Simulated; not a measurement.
For CsCl-type MgO (model structure), LDA (plane waves, PAW) gives:

```
Item                                     Value
------------------------------  --------------
equilibrium lattice constant a         2.598 Å
formation enthalpy              -2.298 eV/atom
```

### Question
What does r²SCAN (plane waves, PAW) give for the same quantities?

### Answer

- lattice constant a: 2.623 Å (grows by 1.0 %)
- formation enthalpy: -2.162 eV/atom (moves by +0.136 eV/atom)

Changes are worked out from the printed values.

Unless a cell is named, each level is at its own relaxed cell (LDA 8.77, r²SCAN 9.03 Å³/atom).

The program's density-functional and Hartree–Fock values are scalar-relativistic unless marked +SOC, with PAW data made under PBE.

A model structure was made by putting elements into a prototype or built by hand; it is no filed structure, need not be a known phase, and can be a saddle point held by its symmetry.
